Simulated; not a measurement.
The parent structure is TiC in the rock salt structure (space group Fm-3m, No. 225; a = 4.2934 Å; relaxed with 0.1 eV smearing). Axes: x, y, z lie along the cube axes.

The values are results of Kohn–Sham DFT with the PBEsol functional, run with PAW and 420 eV plane waves, spin-orbit coupling left out, not measurements.

It is then changed as follows: every lattice vector is stretched by 1.33 %; the atoms relax in the strained cell.

**Question.** Predict the stress tensor and what it implies for the stiffness.

**Answer.** Stress of the strained cell less that of the base (GPa, compression positive):
```
   -9.8     0.0     0.0
    0.0    -9.8     0.0
    0.0     0.0    -9.8
```

Then B = −ΔP/(ΔV/V₀) with ΔV/V₀ = 0.0404 gives secant stiffness values (nonlinear terms included at this strain): B ≈ 242 GPa.

As a check, the harmonic strain energy ½ V₀ σ:ε is 12 meV/atom; the computed energy rise is 13 meV/atom.

Stability against distortions to lower symmetry was not tested. All final runs are without spin polarisation.
